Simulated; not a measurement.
System: spinel HgCr₂O₄. Method: LDA (plane waves, PAW).

Run with plane-wave cutoff 520 eV, 8×8×8 k mesh, Fermi–Dirac smearing 0.01 eV, spin-polarised with parallel moments, scalar-relativistic PAW data made under PBE.

Equation-of-state points:

```
V (Å³/atom)  E − E_lowest (meV/atom)
-----------  -----------------------
10.719                         11.78
10.942                          2.83
11.165                          0.00
11.388                          2.63
11.612                         10.13
```

**Question.** Fit the third-order Birch–Murnaghan equation and give B0 and B′.

**Answer.** V0 = 11.165 Å³/atom, B0 = 196 GPa, B′ = 4.7 (fit to the energies at full precision).

Note: the magnetic order was assumed, not searched for or taken from measurement; functionals without U or exact exchange can leave correlated insulators metallic, so the missing gap need not be real.

Spin–orbit coupling is not included; it can open a gap where bands touch, and shift volumes and moduli.

Cost on a shared machine: roughly 40 core-minutes.

The program is a code for electronic structure.
